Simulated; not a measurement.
Take BP in the zinc blende structure (space group F-43m, No. 216; a = 4.548 Å) as the base.

(Cell as relaxed with PBE.)

Levels (PAW, earlier PAW set): PBE (420 eV, spin-orbit coupling left out); r2SCAN (500 eV, no spin-orbit coupling).

Each level relaxes its own structure.

| base | PBE | r2SCAN |
|---|---|---|
| volume per atom | 11.76 Å³ | 11.67 Å³ |
| lattice parameter a | 8.595 bohr | 8.573 bohr |
| band gap | 1.25 eV | 1.41 eV |

The change: holes 1.5×10^21 cm⁻³, on a uniform background at fixed cell.

```tsv
quantity	PBE	r2SCAN
Fermi level relative to the doped band's edge (positive inside the band; to 0.05 eV)	+0.35 eV	+0.40 eV
gap between the host's bands	1.27 eV	1.43 eV
gap character	indirect, Γ → a point along ⟨100⟩, about 1.1 Å⁻¹ from Γ	indirect, Γ → a point along ⟨100⟩, about 1.1 Å⁻¹ from Γ
```

PBE's gap between the host's bands lies 0.16 eV below r2SCAN's; the two agree on the gap character. Neither level is exact; r2SCAN is the comparison here, not a measurement.

Carriers are added with a uniform compensating background; total energy and stress of such cells depend on the potential's zero and are not compared; many-body gap narrowing is missing at this level. Stability against distortions was not tested.
